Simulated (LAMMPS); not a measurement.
Consider NiAl (CsCl type), 4394 atoms, at 2000 K and 0 GPa, heated as the crystal in molecular dynamics.

All values are model results, not measurements: classical MD, pair style eam/alloy, file NiAlH_jea.eam.alloy, run in LAMMPS.

```
Quantity                                                                                                                                   Result
--------------------------------------------------------------  ---------------------------------------------------------------------------------
state found                                                                                                                                liquid
density                                                                                                                     4.7475 ± 0.0007 g/cm³
volume per atom                                                                                                            14.983 ± 0.002 Å³/atom
enthalpy per atom                                                                                                        -3.6058 ± 0.0002 eV/atom
first peak of g(r), Al-Ni                                                                                                      2.47 Å, height 2.9
coordination number of Al by Ni                                                                                          6.36 (counted to 3.54 Å)
coordination number of Ni by Al                                                                                          6.36 (counted to 3.54 Å)
first peak of g(r), Al-Al                                                                                                      2.66 Å, height 1.9
coordination number of Al by Al                                                                                          6.44 (counted to 3.70 Å)
first peak of g(r), Ni-Ni                                                                                                      2.44 Å, height 2.5
coordination number of Ni by Ni                                                                                          5.43 (counted to 3.42 Å)
most common Al-Al-Ni angle                                      at the 3° bin centred on 52.5°, after smoothing over three bins (mean of all 95°)
most common Ni-Al-Ni angle                                      at the 3° bin centred on 55.5°, after smoothing over three bins (mean of all 95°)
self-diffusion coefficient of Al (not corrected for cell size)                                                        (1.03 ± 0.03) × 10^-4 cm²/s
self-diffusion coefficient of Ni (not corrected for cell size)                                                        (1.00 ± 0.01) × 10^-4 cm²/s
mean frequency of the vibrational (phonon) density of states                                                                              5.6 THz
cost                                                                                                                around 4 core-minutes (rough)
```

Potential: file NiAlH_jea.eam.alloy of the LAMMPS distribution; its header cites Moody and Baskes, Modell Sim Mater Sci Eng, 3, 289-307 (1995).

Caution: a run this short can hold a crystal over, or a liquid under, the potential's own melting point, which these runs don't give.

States go by the mean squared displacement: a species diffuses where it passes 1.5 Å², still rises and gives D over 1e-6 cm²/s; a crystal has left its structure where atoms lie 0.35 Å off their sites on average or a cubic box changes its shape by 3 %, or the axial ratios of another lie 8 % off the starting cell's, which the potential's own relaxation can also do.

Errors of D are the spread over four groups of atoms in one short run; a floor of about 5 %, a picked value, is safer.

Errors shown are sampling errors alone.
